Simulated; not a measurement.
Start of a relaxation of Ti 2H (hh) (in a parent form that need not be the stable one):

```yaml
crystal:
  lattice:
    - [2.90621, 0.00000, 0.00000]
    - [-1.45310, 2.51685, 0.00000]
    - [0.00000, 0.00000, 4.74582]
  atoms:
    - { symbol: Ti, position: [0.00000, 0.00000, 0.00000] }
    - { symbol: Ti, position: [0.33333, 0.66667, 0.50000] }
```

Method: PBE (plane waves to 420 eV, PAW). No spin–orbit coupling; the runs are not spin-polarised. Its k-point mesh 27×27×24, Fermi–Dirac width 0.1 eV.

Held fixed: nothing of the cell; free forces relaxed under 0.01 eV/Å.

What does it relax into, and how much energy is released?

The energy falls by 0.008 eV, and the end has space group P6_3/mmc, which the start had and the run cannot lower.

```yaml
crystal:
  lattice:
    - [2.93959, 0.00000, 0.00000]
    - [-1.46979, 2.54576, 0.00000]
    - [0.00000, 0.00000, 4.65446]
  atoms:
    - { symbol: Ti, position: [0.00000, 0.00000, 0.00000] }
    - { symbol: Ti, position: [0.33333, 0.66667, 0.50000] }
```
